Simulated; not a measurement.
Worked example: self-consistent single point of K3Ga (I4/mmm, 4 atoms in the cell) in the unnamed code.

Method: LDA (PW92) with spin-orbit coupling, PAW files made with PBE (plane waves; the unnamed code).

```xyz
4
Lattice="-2.8598 2.8598 5.6022 2.8598 -2.8598 5.6022 2.8598 2.8598 -5.6022" Properties=species:S:1:pos:R:3 pbc="T T T"
K      0.0000     2.8598     2.8011
K      2.8598     0.0000     2.8011
K      0.0000     0.0000     5.6022
Ga     0.0000     0.0000     0.0000
```

Reference input (self-consistent single point, DFT, LDA (PW92), plane waves, PAW files made with PBE): basis.ecutwfc = 420 eV; kpoints.mp_grid.grid = 6 6 6; hamiltonian.xc = lda; hamiltonian.pseudopotentials = {kind: paw} (the program's default PAW files); scf.occupations.method = gaussian; scf.occupations.width = 0.272 eV. This run's input differs from it in these lines:

Unnamed-code input:
```diff
@@ -17,3 +17,6 @@
   xc: lda
-  pseudopotentials: { paw: { folder: ./paw }, kind: paw }
+  pseudopotentials: { paw: { folder: ./paw }, kind: paw_fr }
+magnetization:
+  noncollinear: true
+  spin_orbit: true
 scf:
```

Log, with long lists cut:

```
SCF iter   1: F=—  HF=-8196.270362 eV  |F-HF|=—  |Δ(HF+E_count)|=         —  Δρ=3.14e-2  dr2=2.91e0  dr2_m=0.00e0 (ungated)  ethr=3.10e-3  |M|=0.00e0 ∫|m|=0.00e0 μB  |m|>n=0.0e0 m-floor=0.0e0 τ_xc=0.0e0  β_m=0.30  ⟨swp⟩=10.2  Hψ=3462  notcnv=0
all-band conjugate gradients solve this SCF's bands
preconditioner: auto → Kerker (q_TF=auto, 2.117 Å⁻¹)
spin=Noncollinear: Kerker preconditioning applied to the charge; magnetization (m_x, m_y, m_z) channels mix plain (no charge-response kernel on spin).
   [... lines left out ...]
SCF iter  10: F=—  HF=-8195.198162 eV  |F-HF|=—  |Δ(HF+E_count)|=   2.05e-8  Δρ=4.26e-6  dr2=7.38e-8  dr2_m=0.00e0 (ungated)  ethr=2.50e-10  |M|=0.00e0 ∫|m|=0.00e0 μB  |m|>n=0.0e0 m-floor=0.0e0 τ_xc=0.0e0  β_m=0.84  ⟨swp⟩=8.6  Hψ=3157  notcnv=0
SCF iter  11: F=-8195.198161 eV  HF=-8195.198161 eV  |F-HF|=4.76e-9  |Δ(HF+E_count)|=   7.32e-8  Δρ=1.39e-6  dr2=7.31e-9  dr2_m=0.00e0 (ungated)  ethr=1.84e-10  |M|=0.00e0 ∫|m|=0.00e0 μB  |m|>n=0.0e0 m-floor=0.0e0 τ_xc=0.0e0  ⟨swp⟩=4.0  Hψ=2102  notcnv=0
SCF 1 converged in 11 iterations: F = -8195.198161 eV  dr2 = 7.31e-9
Magnetization: |M| = 0.0000 μB,  M = (+0.0000, +0.0000, +0.0000) μB
Absolute magnetization: 0.0000 μB (∫|m|)
  site 0: m = (+0.0000, +0.0000, +0.0000) μB, |m| = 0.0000 μB  (R = 1.65 Å)
  site 1: m = (+0.0000, +0.0000, +0.0000) μB, |m| = 0.0000 μB  (R = 1.65 Å)
  site 2: m = (+0.0000, +0.0000, +0.0000) μB, |m| = 0.0000 μB  (R = 1.65 Å)
  site 3: m = (+0.0000, +0.0000, +0.0000) μB, |m| = 0.0000 μB  (R = 1.65 Å)
Free energy (F): -8195.198161 eV
Internal energy: -8195.042420 eV  (E = F + TS)
E sigma→0 (E₀):  -8195.120291 eV
Entropy (-TS):   -0.155741 eV (-38.935 meV/atom)
Fermi energy:    3.230158 eV
--- Forces (eV/Å), atoms counted from 1 ---
  atom   1  K      0.00000000    -0.00000000     0.00000000
   [... zero for the other atoms too ...]
--- Stress (GPa, compression-positive) ---
       -0.875302       0.000000       0.000000
        0.000000      -0.875302       0.000000
        0.000000      -0.000000      -0.963173
  P = ⅓ Tr σ = -0.9046 GPa (-9.046 kbar)
  The stress holds the Pulay correction. Without it, at fixed plane waves, as pw.x and ABINIT print it: P = -0.9092 GPa
```

The run converged in 11 iterations. Against the reference run the pressure stays at -0.90 GPa.

The starting cell comes from a database of computed structures (which also holds hypothetical and non-ambient phases and stackings), without a prior relaxation at this level. Its lattice was rescaled by a random factor within 2.5 % of one. The unnamed code's pressure includes its estimate of the finite-basis (Pulay) stress.

Cost on one core of a shared machine: roughly 50 s.
